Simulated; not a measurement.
A structure of Pt-slab on HfO2(111)-slab (a run towards one local minimum of the spacing) (the planes next to the gap being O below and Pt above; layers strained to one cell) off equilibrium:

```xyz
64
Lattice="6.8999 0.0000 0.0000 -3.4500 5.9755 0.0000 0.0000 0.0000 34.3100" Properties=species:S:1:pos:R:3 pbc="T T T"
O      0.0000     0.0000     9.0000
O     -1.7250     2.9878     9.0000
O      3.4500     0.0000     9.0000
O      1.7250     2.9878     9.0000
Hf     0.0000     1.9918     9.7303
Hf    -1.7250     4.9796     9.7303
Hf     3.4500     1.9918     9.7303
Hf     1.7250     4.9796     9.7303
O      1.7250     0.9959    10.4607
O      0.0000     3.9837    10.4607
O      5.1750     0.9959    10.4607
O      3.4500     3.9837    10.4607
O      0.0000     1.9918    11.9214
O     -1.7250     4.9796    11.9214
O      3.4500     1.9918    11.9214
O      1.7250     4.9796    11.9214
Hf     1.7250     0.9959    12.6517
Hf     0.0000     3.9837    12.6517
Hf     5.1750     0.9959    12.6517
Hf     3.4500     3.9837    12.6517
O      0.0000     0.0000    13.3820
O     -1.7250     2.9878    13.3820
O      3.4500     0.0000    13.3820
O      1.7250     2.9878    13.3820
O      1.7250     0.9959    14.8427
O      0.0000     3.9837    14.8427
O      5.1750     0.9959    14.8427
O      3.4500     3.9837    14.8427
Hf     0.0000     0.0000    15.5731
Hf    -1.7250     2.9878    15.5731
Hf     3.4500     0.0000    15.5731
Hf     1.7250     2.9878    15.5731
O      0.0000     1.9918    16.3034
O     -1.7250     4.9796    16.3034
O      3.4500     1.9918    16.3034
O      1.7250     4.9796    16.3034
Pt     1.4786     0.2846    18.5034
Pt     0.9857     2.8455    18.5034
Pt     0.4929     5.4064    18.5034
Pt     3.4500     1.9918    18.5034
Pt     2.9571     4.5528    18.5034
Pt     5.9142     1.1382    18.5034
Pt    -1.4786     3.6991    18.5034
Pt     1.9714     1.7073    20.7724
Pt     1.4786     4.2682    20.7724
Pt     4.4357     0.8537    20.7724
Pt     3.9428     3.4146    20.7724
Pt     0.0000     0.0000    20.7724
Pt    -0.4928     2.5609    20.7724
Pt    -0.9857     5.1219    20.7724
Pt     2.9571     0.5691    23.0414
Pt     2.4643     3.1300    23.0414
Pt     1.9714     5.6910    23.0414
Pt     4.9285     2.2764    23.0414
Pt    -2.4643     4.8373    23.0414
Pt     0.4929     1.4227    23.0414
Pt     0.0000     3.9837    23.0414
Pt     1.4786     0.2846    25.3104
Pt     0.9857     2.8455    25.3104
Pt     0.4929     5.4064    25.3104
Pt     3.4500     1.9918    25.3104
Pt     2.9571     4.5528    25.3104
Pt     5.9142     1.1382    25.3104
Pt    -1.4786     3.6991    25.3104
```

The numbers are results of PBE+D3(BJ) (plane waves to 420 eV, PAW), not measurements. No spin–orbit coupling. Its k-point mesh 6×6×1, Fermi–Dirac width 0.05 eV. A dipole correction is on.

**Question.** What forces act on the atoms (eV/Å, in the order given)?

**Answer.** 
| atom | Fx | Fy | Fz |
|---|---|---|---|
| O1 | 0.000 | 0.000 | -1.820 |
| O2 | 0.000 | 0.000 | -1.820 |
| O3 | 0.000 | 0.000 | -1.820 |
| O4 | 0.000 | 0.000 | -1.820 |
| Hf5 | 0.000 | 0.001 | 0.603 |
| Hf6 | 0.001 | 0.000 | 0.603 |
| Hf7 | 0.000 | 0.000 | 0.602 |
| Hf8 | 0.000 | 0.000 | 0.603 |
| O9 | 0.001 | 0.000 | 0.777 |
| O10 | 0.000 | 0.000 | 0.776 |
| O11 | 0.000 | 0.000 | 0.777 |
| O12 | 0.000 | -0.001 | 0.777 |
| O13 | -0.001 | -0.007 | -0.820 |
| O14 | -0.006 | 0.005 | -0.820 |
| O15 | 0.000 | 0.000 | -0.818 |
| O16 | 0.007 | 0.003 | -0.820 |
| Hf17 | 0.008 | 0.006 | -0.046 |
| Hf18 | 0.000 | 0.000 | -0.019 |
| Hf19 | -0.009 | 0.004 | -0.046 |
| Hf20 | 0.001 | -0.010 | -0.046 |
| O21 | 0.000 | 0.000 | 0.731 |
| O22 | -0.003 | 0.012 | 0.646 |
| O23 | 0.012 | -0.003 | 0.646 |
| O24 | -0.009 | -0.009 | 0.646 |
| O25 | 0.141 | 0.055 | -0.621 |
| O26 | 0.000 | 0.000 | -0.576 |
| O27 | -0.118 | 0.094 | -0.621 |
| O28 | -0.023 | -0.150 | -0.621 |
| Hf29 | 0.000 | 0.000 | 0.425 |
| Hf30 | 0.342 | 0.148 | 0.239 |
| Hf31 | -0.043 | -0.370 | 0.239 |
| Hf32 | -0.299 | 0.223 | 0.239 |
| O33 | -0.104 | -0.045 | -0.220 |
| O34 | 0.013 | 0.112 | -0.220 |
| O35 | 0.000 | 0.000 | 0.741 |
| O36 | 0.091 | -0.068 | -0.220 |
| Pt37 | -0.125 | -0.026 | -0.954 |
| Pt38 | -0.013 | 0.216 | -0.951 |
| Pt39 | -0.180 | -0.119 | -0.951 |
| Pt40 | 0.000 | 0.000 | -1.084 |
| Pt41 | 0.040 | 0.121 | -0.954 |
| Pt42 | 0.085 | -0.096 | -0.954 |
| Pt43 | 0.193 | -0.097 | -0.951 |
| Pt44 | 0.011 | -0.040 | 0.104 |
| Pt45 | -0.035 | -0.076 | 0.354 |
| Pt46 | 0.029 | 0.029 | 0.104 |
| Pt47 | -0.040 | 0.010 | 0.104 |
| Pt48 | 0.000 | 0.000 | 0.289 |
| Pt49 | -0.048 | 0.068 | 0.354 |
| Pt50 | 0.083 | 0.008 | 0.354 |
| Pt51 | 0.043 | 0.071 | -0.139 |
| Pt52 | 0.040 | -0.073 | -0.139 |
| Pt53 | -0.037 | -0.079 | -0.261 |
| Pt54 | -0.083 | 0.001 | -0.139 |
| Pt55 | 0.087 | 0.007 | -0.261 |
| Pt56 | -0.050 | 0.072 | -0.261 |
| Pt57 | 0.000 | 0.000 | -0.128 |
| Pt58 | -0.011 | -0.023 | 1.452 |
| Pt59 | 0.005 | 0.003 | 1.465 |
| Pt60 | -0.005 | 0.002 | 1.465 |
| Pt61 | 0.000 | 0.000 | 1.459 |
| Pt62 | -0.015 | 0.021 | 1.452 |
| Pt63 | 0.025 | 0.002 | 1.452 |
| Pt64 | 0.000 | -0.005 | 1.465 |
